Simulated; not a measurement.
BAs under load (space group I-4m2), the program with PBE with spin-orbit coupling, rigid bands. Condition of this run: biaxial stress in (001) of -3.2 GPa (compression positive) (the target of the relaxation). Band gap 0.92 eV, N_c = 1.21e19 cm⁻³ and N_v = 3.99e18 cm⁻³ at 300 K, conductivity masses along x (a = (0.00, 2.41, 2.37) Å; b = (2.41, 0.00, 2.37) Å; c = (2.41, 2.41, 0.00) Å) of 0.228 mₑ (electrons) and 0.309 mₑ (holes). Take k_BT = 0.02585 eV.

Question: Find the intrinsic carrier density and the intrinsic Fermi level.

Answer: n_i = √(N_c N_v) exp(−E_g/2k_BT) = 6.95e18 × exp(−17.79) = 1.3e11 cm⁻³. The level lies (k_BT/2) ln(N_v/N_c) = -14 meV from mid-gap (positive towards the conduction band). Each 0.1 eV added to the gap lowers n_i by a factor of 6.9.

Question: What built-in voltage has an abrupt junction with N_A = 1e17 and N_D = 1e17 cm⁻³, all dopants ionised?

Answer: V_bi = E_g/e − (k_BT/e) ln(N_c N_v/(N_A N_D)) = 0.92 − 0.02585 × 8.48 = 0.70 V, for the computed gap.

Question: What thermal injection velocity √(2k_BT/πm) limits a ballistic channel along the direction named?

Answer: 1.13e7 cm/s for electrons and 9.68e6 cm/s for holes, a ratio of √(m_h/m_e) = 1.16, for dilute carriers.

Rigid bands with the computed gap; masses take one relaxation time for all states. Geometry: cell and atoms relaxed with PBEsol.
